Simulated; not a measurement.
O interstitial started as a split pair with O (spinel ZnGa2O4 host)

All values below come from PBE, PAW (plane waves to 420 eV). Cell: 56 sites, 1×1×1; final energies on a 2×2×2 Γ-centred mesh. Site at the start: split with O. Energies of charged states are corrected for periodic images (point charge plus alignment at distant sites). Dielectric constants: PBE linear response of the host. These values are not converged in cell size to better than tenths of an eV.  Spin–orbit coupling is left out. Each state is the lowest found from its start.

The name describes the start; the neighbours show where the added atom ended. The largest move leaves out the split pair itself, whose two O atoms sit 0.72 and 0.80 Å from the emptied O site at charge 0.

```json
[
 {"charge": "0", "moment (μB)": "not spin-polarised", "point group": "Cs", "largest move off a lattice site (Å)": "0.36", "neighbours of the added atom at the end (Å)": "O 1.44, Ga 1.96, Ga 1.96, Zn 2.48, O 2.50, O 2.54, O 2.54", "image correction with alignment (eV)": "0.00", "above the lowest spin state (eV)": "0.00"},
 {"charge": "0", "moment (μB)": "0.0", "point group": "Cs", "largest move off a lattice site (Å)": "0.36", "neighbours of the added atom at the end (Å)": "O 1.44, Ga 1.96, Ga 1.96, Zn 2.48, O 2.50, O 2.54, O 2.54", "image correction with alignment (eV)": "0.00", "above the lowest spin state (eV)": "0.00"},
 {"charge": "−1*", "moment (μB)": "quenched", "point group": "Cs", "largest move off a lattice site (Å)": "0.38", "neighbours of the added atom at the end (Å)": "O 1.45, Ga 1.96, Ga 1.96, Zn 2.49, O 2.51, O 2.54, O 2.54", "image correction with alignment (eV)": "–", "above the lowest spin state (eV)": "0.00"},
 {"charge": "−2*", "moment (μB)": "not spin-polarised", "point group": "Cs", "largest move off a lattice site (Å)": "0.39", "neighbours of the added atom at the end (Å)": "O 1.46, Ga 1.96, Ga 1.96, Zn 2.49, O 2.52, O 2.54, O 2.54", "image correction with alignment (eV)": "–", "above the lowest spin state (eV)": "0.00"}
]
```

* At this level the carrier isn't localised at the defect: at charge −1 electrons occupy the conduction band; at charge −2 electrons occupy the conduction band. Such a state is shallow or no state of the defect, and this cell gives it no level.

Point groups are those of the whole cell at tolerances of 0.03 and 0.1 Å ("near" where only the looser one holds); none is given for unsettled states.

Starting moments that weren't kept: charge 0 began with 2 μB and ended with 0.0; charge −1 began with 1 μB and ended with 0.0.

Flagged in the runs: a host whose relaxation on this sampling wasn't shown to rest, a strain field that reaches the edge of the cell.
